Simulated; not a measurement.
## Si (diamond structure), cut as [110] wire, round, 3.49 nm across, 4 periods a cell, H-ended

Method: PBE, support functions at accuracy medium on the grid of 420 eV (PAW).

Basis: localised support functions (accuracy medium) on a full density matrix. k-points: zone centre alone; occupations: fixed; spin polarisation not allowed. Spin-orbit coupling is left out.

Geometry partly relaxed: the largest remaining force component is 0.209 eV/Å. The period along the axis is held at the bulk value.

Levels round the gap, from the highest filled one. The participation number counts the atoms that a level spreads over, the last column its weight on the ending and the atoms that carry it.

| level | E (eV) | participation number | weight |
|---|---|---|---|
| filled, level 1519 | -0.24 | 242 | 0.06 |
| filled, level 1520 | -0.19 | 526 | 0.08 |
| filled, level 1521 | -0.18 | 396 | 0.14 |
| filled, level 1522 | -0.17 | 422 | 0.06 |
| filled, level 1523 | -0.10 | 371 | 0.11 |
| filled, level 1524 | -0.09 | 430 | 0.05 |
| filled, level 1525 | -0.05 | 394 | 0.06 |
| filled, level 1526 | 0.00 | 341 | 0.02 |
| empty, level 1527 | 0.84 | 468 | 0.04 |
| empty, level 1528 | 0.86 | 316 | 0.03 |
| empty, level 1529 | 0.91 | 346 | 0.08 |
| empty, level 1530 | 0.98 | 385 | 0.06 |
| empty, level 1531 | 0.99 | 360 | 0.10 |
| empty, level 1532 | 1.04 | 520 | 0.08 |
| empty, level 1533 | 1.04 | 429 | 0.04 |
| empty, level 1534 | 1.05 | 449 | 0.05 |
